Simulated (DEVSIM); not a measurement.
Structure: Co/Ta2O5/n-Si capacitor, at 400 K.

```csv
layer (left to right),material,thickness (nm),Nd (cm⁻³)
1,Ta2O5,8.70,-
2,Si,8900,4.2e15
```

Metal gate on the left, work function 5 eV. Fixed charge at the semiconductor interface 4.9e10 cm⁻² (in units of +e); no interface traps.

Constants are typed, rounded textbook-type inputs, not results; the design itself was drawn at random and stands for no fabricated device. Values at 300 K; Nc and Nv go as T^1.5, mobilities as T to minus their exponent, the gap by Varshni's rule with the affinity fixed.

| parameter | Ta2O5 | Si |
|---|---|---|
| gap (eV) | 4.4 | 1.124 |
| affinity (eV) | 3.3 | 4.05 |
| permittivity | 24 | 11.7 |
| Nc (cm⁻³) | - | 2.86e19 |
| Nv (cm⁻³) | - | 3.1e19 |
| Varshni α (eV/K) | - | 0.000473 |
| Varshni β (K) | - | 636 |

Simulated with DEVSIM: 1D Poisson equation in equilibrium, Boltzmann statistics, complete ionisation; no quantum confinement or tunnelling. Metal contacts follow the ideal Schottky-Mott rule: no Fermi-level pinning, no interface dipoles.

Task: Tabulate band edges, carrier densities and field at 0.3 V on the gate.

Result: Energies count from the Fermi level of the right contact; mesh points crowd at the junctions.

| x (μm) | Ec (eV) | Ev (eV) | n (cm⁻³) | p (cm⁻³) | field (V/cm) |
|---|---|---|---|---|---|
| 0.000 | 1.400 | -3.000 | < 1e2 | < 1e2 | -13000 |
| 0.001440 | 1.398 | -3.002 | < 1e2 | < 1e2 | -13000 |
| 0.004174 | 1.395 | -3.006 | < 1e2 | < 1e2 | -13000 |
| 0.007009 | 1.391 | -3.009 | < 1e2 | < 1e2 | -13000 |
| 0.008868 | 0.638 | -0.458 | 4.0e11 | 8.1e13 | -19000 |
| 0.01075 | 0.635 | -0.462 | 4.4e11 | 7.3e13 | -19000 |
| 0.01528 | 0.626 | -0.470 | 5.7e11 | 5.7e13 | -19000 |
| 0.03289 | 0.594 | -0.503 | 1.4e12 | 2.2e13 | -18000 |
| 0.06874 | 0.535 | -0.562 | 8.1e12 | 4.0e12 | -15000 |
| 0.1503 | 0.431 | -0.665 | 1.6e14 | 2.0e11 | -10000 |
| 0.3522 | 0.330 | -0.766 | 3.0e15 | 1.1e10 | -1500 |
| 1.136 | 0.319 | -0.777 | 4.2e15 | 7.7e9 | ≈ 0 |
| 2.732 | 0.319 | -0.777 | 4.2e15 | 7.7e9 | ≈ 0 |
| 5.844 | 0.319 | -0.777 | 4.2e15 | 7.7e9 | ≈ 0 |
| 7.941 | 0.319 | -0.777 | 4.2e15 | 7.7e9 | ≈ 0 |
| 8.509 | 0.319 | -0.777 | 4.2e15 | 7.7e9 | ≈ 0 |
| 8.744 | 0.319 | -0.777 | 4.2e15 | 7.7e9 | ≈ 0 |
| 8.841 | 0.319 | -0.777 | 4.2e15 | 7.7e9 | ≈ 0 |
| 8.889 | 0.319 | -0.777 | 4.2e15 | 7.7e9 | ≈ 0 |
| 8.901 | 0.319 | -0.777 | 4.2e15 | 7.7e9 | ≈ 0 |
| 8.906 | 0.319 | -0.777 | 4.2e15 | 7.7e9 | ≈ 0 |
| 8.909 | 0.319 | -0.777 | 4.2e15 | 7.7e9 | ≈ 0 |
